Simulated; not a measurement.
## Response to strain in Li2Se

Base system: Li2Se in the anti-fluorite structure (space group Fm-3m, No. 225; a = 6.006 Å). Axes: x, y, z lie along the cube axes.

Strains are applied to the cell and any free atomic positions relax.

The values are results of PBE, PAW, 420 eV (no SOC), not measurements.

```csv
uniaxial strain ε_zz (%),band gap (eV)
-3,2.82
-2.5,2.84
-2,2.87
-1.5,2.90
-1,2.93
-0.5,?
0,2.98
```

Problem. Fit E_g = E₀ + Dε (ε in %) to the rows shown and predict the withheld row.

Solution. Least squares on the printed values gives E₀ = 2.98 eV, D = 54.9 meV per % of strain (largest residual 0.00 eV); this predicts 2.95 eV, and the run gives 2.95 eV, in agreement.

No phonon test of stability was made.
